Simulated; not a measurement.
The starting structures come from a database of crystals and need not be the phases stable at ambient conditions.

By LDA and PBEsol, the system below comes out a metal.

Here is the system:

```xyz
6
Lattice="4.5500 0.0000 0.0000 -2.2750 3.9405 0.0000 2.2750 1.3135 3.7151" Properties=species:S:1:pos:R:3 pbc="T T T"
Co     2.2750     3.9405     2.7863
Co     0.0000     0.0000     0.0000
Co     3.4125     1.9702     1.3932
Co     0.0000     3.9405     1.3932
Co     4.5500     2.6270     3.2507
Co     1.1375     1.9702     1.3932
```

Space group of this cell: Fd-3m. The cell is taken as given; by PBEsol its mean pressure is -2.3 GPa.

Signs of the converged moments (0: under 0.4 μB), in the order of the atoms: + + + + + +.

The current runs along the normal of the first two printed vectors, the (111) plane. G/A is the ballistic conductance of the perfect crystal per area, averaged over 0.1 eV about the Fermi level on a 24 × 24 mesh of wavevectors across the current; differences of 0.01 in the table may be mesh noise. All runs by the program, plane waves and PAW, without spin-orbit coupling; the base is PBEsol.

| run | mean pressure (GPa) | G/A, both spins (10¹⁵ S/m²) |
|---|---|---|
| base | -2.3 | 1.03 |
| all lengths scaled by 0.98 | 12.0 | (withheld) |
| lda in place of pbesol | -10.5 | 1.03 |
| lengths across the current scaled by 0.98, ions clamped | 6.9 | (withheld) |
| lengths along the current scaled by 0.97, ions clamped | 4.6 | 1.01 |

What belongs in the gaps?


- all lengths scaled by 0.98, G/A, both spins (10¹⁵ S/m²): 1.08
- lengths across the current scaled by 0.98, ions clamped, G/A, both spins (10¹⁵ S/m²): 1.04
